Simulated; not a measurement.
## In₃GaSbAs₃ (model structure, Pmm2, No. 25, 8 atoms in the cell)

Calculation: PBEsol (plane waves, PAW).

Numerical settings: plane-wave cutoff 520 eV, 14×14×6 k mesh (along the axes of the cell as run), Fermi–Dirac smearing 0.05 eV, scalar-relativistic PAW data made under PBE.

Cell (relaxed with PBEsol):

GaIn3As3Sb has the orthorhombic space group Pmm2 (No. 25), Pearson symbol oP8. Lattice parameters: a = 4.2933 Å, b = 4.3116 Å, c = 12.2201 Å, α = β = γ = 90.00°. In1 on 1a is surrounded by 2 As at 2.636 Å and 2 Sb at 2.775 Å (tetrahedral). As1 on 1b sees 4 In at 2.636 Å (tetrahedral). In2 on 1d sees 4 As at 2.636 Å (tetrahedral). As2 on 1c has 4 In at 2.635 Å (tetrahedral). In3 on 1a is coordinated by 4 As at 2.635–2.644 Å (tetrahedral). As3 on 1b is surrounded by 2 Ga at 2.523 Å and 2 In at 2.644 Å (tetrahedral). Ga on 1d is coordinated by 2 As at 2.523 Å and 2 Sb at 2.634 Å (tetrahedral). Sb on 1c is surrounded by 2 Ga at 2.634 Å and 2 In at 2.775 Å (tetrahedral). (Neighbours: up to the widest gap in distance over summed covalent radii, below 1.35, at either atom; cation-cation and far metal-metal contacts left out.)

```yaml
band_gap: 0.01 eV (indirect, on the k points sampled only; an upper bound that a finer mesh can close, and under three smearing widths, so it may be a semimetal in PBEsol)
smallest_direct_gap_on_the_k_points_sampled: 0.15 eV (under three smearing widths, so not firm)
```

Note: the relaxation could raise the start's symmetry but not lower it, so the cell can be a saddle point.

Spin–orbit coupling is not included; it can close the smallest gap of 0.01 eV.

Computed values are for the static lattice.

A model structure was made by putting elements into a prototype or built by hand; it is no filed structure, need not be a known phase, and can be a saddle point held by its symmetry.
